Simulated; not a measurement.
A 64-atom cell of Al on the Ti site in rock-salt TiC, charge 0, off equilibrium (a step of a relaxation). All values below come from PBE, PAW (plane waves to 420 eV). 4×4×4 shifted k-points, no spin polarisation. The relaxation began from host sites. No random moves were made, so the site's symmetry is held.

```
64
Lattice="8.666 0.000 0.000 0.000 8.666 0.000 0.000 0.000 8.666" Properties=species:S:1:pos:R:3 pbc="T T T"
Al     0.000     0.000     0.000
Ti     0.000     2.167     2.167
Ti     2.167     0.000     2.167
Ti     2.167     2.167     0.000
C      0.000     0.000     2.167
C      0.000     2.167     0.000
C      2.167     0.000     0.000
C      2.167     2.167     2.167
Ti     0.000     0.000     4.333
Ti     0.000     2.167     6.500
Ti     2.167     0.000     6.500
Ti     2.167     2.167     4.333
C      0.000     0.000     6.500
C      0.000     2.167     4.333
C      2.167     0.000     4.333
C      2.167     2.167     6.500
Ti     0.000     4.333     0.000
Ti     0.000     6.500     2.167
Ti     2.167     4.333     2.167
Ti     2.167     6.500     0.000
C      0.000     4.333     2.167
C      0.000     6.500     0.000
C      2.167     4.333     0.000
C      2.167     6.500     2.167
Ti     0.000     4.333     4.333
Ti     0.000     6.500     6.500
Ti     2.167     4.333     6.500
Ti     2.167     6.500     4.333
C      0.000     4.333     6.500
C      0.000     6.500     4.333
C      2.167     4.333     4.333
C      2.167     6.500     6.500
Ti     4.333     0.000     0.000
Ti     4.333     2.167     2.167
Ti     6.500     0.000     2.167
Ti     6.500     2.167     0.000
C      4.333     0.000     2.167
C      4.333     2.167     0.000
C      6.500     0.000     0.000
C      6.500     2.167     2.167
Ti     4.333     0.000     4.333
Ti     4.333     2.167     6.500
Ti     6.500     0.000     6.500
Ti     6.500     2.167     4.333
C      4.333     0.000     6.500
C      4.333     2.167     4.333
C      6.500     0.000     4.333
C      6.500     2.167     6.500
Ti     4.333     4.333     0.000
Ti     4.333     6.500     2.167
Ti     6.500     4.333     2.167
Ti     6.500     6.500     0.000
C      4.333     4.333     2.167
C      4.333     6.500     0.000
C      6.500     4.333     0.000
C      6.500     6.500     2.167
Ti     4.333     4.333     4.333
Ti     4.333     6.500     6.500
Ti     6.500     4.333     6.500
Ti     6.500     6.500     4.333
C      4.333     4.333     6.500
C      4.333     6.500     4.333
C      6.500     4.333     4.333
C      6.500     6.500     6.500
```

### Question
Which atoms (counted from 1) feel the largest forces, and how much energy is released by the end of this relaxation?

### Answer

| atom | Fx | Fy | Fz | size (eV/Å) |
|---|---|---|---|---|
| Ti2 | 0.00 | -0.16 | -0.16 | 0.22 |
| Ti3 | -0.16 | 0.00 | -0.16 | 0.22 |
| Ti4 | -0.16 | -0.16 | 0.00 | 0.22 |
| Ti10 | 0.00 | -0.16 | 0.16 | 0.22 |
| Ti11 | -0.16 | 0.00 | 0.16 | 0.22 |
| Ti26 | 0.00 | 0.16 | 0.16 | 0.22 |
| Ti20 | -0.16 | 0.16 | 0.00 | 0.22 |
| Ti18 | 0.00 | 0.16 | -0.16 | 0.22 |
| Ti52 | 0.16 | 0.16 | 0.00 | 0.22 |
| Ti43 | 0.16 | 0.00 | 0.16 | 0.22 |
| Ti35 | 0.16 | 0.00 | -0.16 | 0.22 |
| Ti36 | 0.16 | -0.16 | 0.00 | 0.22 |
Relaxation lowers the energy by 0.019 eV.
